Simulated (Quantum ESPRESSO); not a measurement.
## σxx against uniaxial strain in fcc Al (space group 225): C11 (Quantum ESPRESSO, PBEsol)

```
CELL_PARAMETERS angstrom
      0.00000     2.00667     2.00667
      1.97657     0.00000     2.00667
      1.97657     2.00667     0.00000
ATOMIC_POSITIONS crystal
  Al 0.00000 0.00000 0.00000
```

Method of the run: PBEsol, GBRV 1.5 ultrasoft (PBESOL) pseudopotentials (plane waves; Quantum ESPRESSO 7.5). Settings: ecutwfc = 52 Ry; ecutrho = 260 Ry; occupations = smearing; smearing = fermi-dirac; degauss = 0.0036749 Ry; potentials = {Al: al_pbesol_v1.uspp.F.UPF}; K_POINTS = automatic 38 38 38 0 0 0; conv_thr = 1e-10 Ry. The cell above is the first row's. The rows stretch one cube axis (x) by the strain ε and hold the other two. Stress is positive in tension. In all rows the k mesh is held.

```csv
ε (%),σxx (GPa)
-1.5,?
-1.0,-1.17
-0.5,-0.57
0.0,0.00
0.5,0.54
1.0,1.08
1.5,1.61
2.0,2.10
```

Question: Fit σxx against ε with a parabola, and predict the withheld value at ε = -1.5.

Answer: Least squares gives σxx = -0.005 + 1.1250·ε - 0.0357·ε². Residuals (row less fit): -0.004, 0.006, 0.005, -0.009, -0.004, 0.008, -0.002; standard error 0.008 (degrees of freedom: 4). The slope at ε = 0, 1.1250 GPa per cent, gives C11 ≈ 100 × 1.1250 = 112 GPa, for the static lattice. At the withheld row, σxx = -0.005 + 1.1250 × (-1.5) - 0.0357 × (-1.5)² = -1.773 GPa. The calculation gives -1.80 GPa, 0.027 GPa below the prediction (0.7 % of the range of σxx in the table). The row lies outside the fitted rows, so this is an extrapolation. From the scatter of the fitted rows alone, a prediction at this place has a standard error of 0.014 GPa, so the miss is 1.9 times that.

Carrying the step between the two nearest rows on in a straight line would have given -1.77, off by 0.03; series whose last step already gives the withheld value aren't shown. The reference cell has the volume at which an earlier scan in this program and functional put its minimum by a fit. The unstrained cell stands at a pressure of 0.00 GPa, and the constants belong to that pressure. Without a gap such slopes are sensitive to mesh and smearing. Cutoffs and mesh are single choices, not tested for convergence of this quantity. Series with a scatter that would blur these digits, or in which a gap closes, are not shown. Strain series were run only where this level's volume lies within 10 % of a first guess from the measured size.
